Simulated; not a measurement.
**How far PBE and r2SCAN part for Ir, Li interstitial (started 1.92 Å from the nearest host atom)**

Base system: a 12-atom supercell of Ir in the fcc (Cu type) structure (space group Fm-3m, No. 225; a = 3.871 Å) at its relaxed geometry.

(Cell as relaxed with PBE.)

Levels (PAW, earlier PAW set): PBE (420 eV, no SOC); r2SCAN (500 eV, no spin-orbit coupling).

Each level relaxes its own structure.

Now apply this change: one Li atom is added in an open site, starting 1.94 Å from the nearest host atom, atoms relaxed at fixed cell, starting from a slightly rattled geometry.

```tsv
quantity	PBE	r2SCAN
final site of the added atom	6 Ir at 2.08 Å (octahedral)	(withheld)
largest displacement of a host atom from its site in the perfect cell	0.14 Å	(withheld)
pressure	20.2 GPa	(withheld)
```

Question: What does r2SCAN give?

Answer: 
- final site of the added atom, r2SCAN: 6 Ir at 2.06 Å (octahedral)
- largest displacement of a host atom from its site in the perfect cell, r2SCAN: 0.14 Å
- pressure, r2SCAN: 21.4 GPa

They disagree on the final site of the added atom; PBE's pressure lies 1.2 GPa below r2SCAN's; the two agree on the largest displacement of a host atom from its site in the perfect cell. Neither level is exact; r2SCAN is the comparison here, not a measurement.

In so small a cell the defect repeats every few ångströms: this is an ordered compound, not a dilute defect. The final runs are not spin-polarised. An odd electron count without spin: LiIr12.
